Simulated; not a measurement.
## Rock-salt BeS (model structure): properties by level of theory

| level (code) | lattice parameter a (Å) | formation enthalpy (eV/atom) |
|---|---|---|
| PBE | ? | ? |
| rVV10 | 4.667 | ? |
| r²SCAN-D4 | 4.616 | ? |
| r²SCAN+rVV10 | 4.625 | -0.638 |

**Question.** What belongs in the gaps?

**Answer.** 
- PBE, lattice parameter a (Å): 4.629
- PBE, formation enthalpy (eV/atom): -0.508
- rVV10, formation enthalpy (eV/atom): -0.516
- r²SCAN-D4, formation enthalpy (eV/atom): -0.646

The program's density-functional and Hartree–Fock values are scalar-relativistic unless marked +SOC, with PAW data made under PBE.

A model structure was made by putting elements into a prototype or built by hand; it is no filed structure, need not be a known phase, and can be a saddle point held by its symmetry.
